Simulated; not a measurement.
Data:

```yaml
crystal:
  lattice:
    - [0.00000, 2.72478, 2.77928]
    - [2.72478, 0.00000, 2.77928]
    - [2.72478, 2.72478, 0.00000]
  atoms:
    - { symbol: Mg, position: [0.00000, 0.00000, 0.00000] }
    - { symbol: Se, position: [0.50000, 0.50000, 0.50000] }
```

No spin polarisation.

Method: DFT with PBEsol, PAW potentials and a 420 eV plane-wave cutoff, no spin-orbit coupling. Γ-centred 10×10×10 mesh, Fermi–Dirac width 0.05 eV.

Q: Predict the electron mass and stress.

A: 
- Electron mass = 0.47 mₑ along k, 0.24 mₑ across (at X)
- Stress (xx, yy, zz, yz, xz, xy; compression positive) = (-0.64, -0.64, -2.25, 0.00, 0.00, 0.00) GPa

The levels and masses belong to the bands next to the band gap. The cells carry an imposed strain or load. Effective masses come from finite differences of ±0.01 Å⁻¹. Along k means along the line from Γ to the band edge. Whether these cells are dynamically stable was not tested. The cell was made from MgSe in the rock salt structure (space group Fm-3m, No. 225) by this change: uniaxial strain ε_zz = +2.00 %.
